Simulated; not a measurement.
# Effect of biaxial strain −1.00 %, plane normal [001] on Ru

Consider Ru in the hcp (Mg type) structure (space group P6_3/mmc, No. 194; a = 2.691 Å, c = 4.249 Å; relaxed with 0.1 eV smearing). Axes: x lies along a and z along c of the hexagonal cell.

Now apply this change: compressive biaxial strain of 1.00 % in the plane normal to [001], as in epitaxy on a mismatched substrate; the out-of-plane cell vector and the atoms relax.

Calculations: PBEsol, no spin-orbit coupling, earlier PAW set. k-mesh 25×25×14 (Γ-centred); smearing 0.1 eV (Fermi–Dirac).

```tsv
quantity	base	changed	shift
volume per atom	13.33 Å³	13.13 Å³	-0.20 Å³
space group	P6_3/mmc (No. 194)	P6_3/mmc (No. 194)	–
shortest interatomic distance	263.2 pm	263.2 pm	0.0 pm
pressure (mean of the normal stresses, compression positive)	0.0 GPa	5.2 GPa	+5.2 GPa
band gap	zero	zero	–
out-of-plane strain	–	+0.54 %	–
mean in-plane stress (compression positive)	–	+7.8 GPa	–
```

Final structure (turned so that z lies along the plane normal):

```
CELL_PARAMETERS angstrom
      2.66457     0.00000     0.00000
      1.33228     2.30758     0.00000
      0.00000     0.00000     4.27196
ATOMIC_POSITIONS crystal
  Ru 0.33333 0.33333 0.75000
  Ru 0.66667 0.66667 0.25000
```

Whether these cells are dynamically stable was not tested. All final runs are without spin polarisation.
